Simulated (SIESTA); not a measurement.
Band structure of LuIr2 (Fd-3m, 6 atoms in the cell).

```
LuIr2
1.0
    0.00000     3.68894     3.68894
    3.68894     0.00000     3.68894
    3.68894     3.68894     0.00000
Lu Ir
2 4
Cartesian
  5.53340   5.53340   5.53340
  3.68894   3.68894   3.68894
  2.76670   0.92223   2.76670
  0.92223   0.92223   0.92223
  0.92223   2.76670   2.76670
  2.76670   2.76670   0.92223
```

Level of theory: GGA PBEsol, numerical atomic orbitals TZP, PseudoDojo PBEsol standard norm-conserving potentials (rewritten from UPF to PSML) in SIESTA.

Settings: XC.functional = GGA; XC.authors = PBEsol; potentials = PseudoDojo PBEsol standard; PAO.BasisSize = TZP; PAO.EnergyShift = 0.01 Ry; MeshCutoff = 350 Ry; kgrid.MonkhorstPack = 6 6 6; OccupationFunction = FD; ElectronicTemperature = 0.136 eV; MaxSCFIterations = 150; SCF.Mixer.Method = Pulay; SCF.Mixer.Weight = 0.1; SCF.Mixer.History = 6; SCF.DM.Tolerance = 1.0E-05.

The starting cell comes from a database of computed structures (which also holds hypothetical and non-ambient phases and stackings), without a prior relaxation at this level. Its lattice was rescaled by a random factor within 2.5 % of one. Spin-orbit coupling is off. Spin polarisation is off. Values carry the incompleteness of an atom-centred basis.

Levels in eV from the Fermi level, bands 56 to 61:
```csv
point,56,57,58,59,60,61
Γ,-0.70,-0.63,-0.63,-0.07,-0.07,-0.07
X,-2.67,-0.75,-0.75,-0.62,-0.62,0.49
W,-1.71,-1.57,-1.57,0.02,0.02,0.90
K,-2.03,-1.28,-1.21,-0.37,0.05,0.78
L,-0.91,-0.74,-0.35,-0.35,1.11,1.34
U,-2.03,-1.28,-1.21,-0.37,0.05,0.78
```

Bands cross the Fermi level along this path, so the cell is metallic at this level.

Higher empty bands are left out: an atom-centred basis made for the valence describes them poorly.
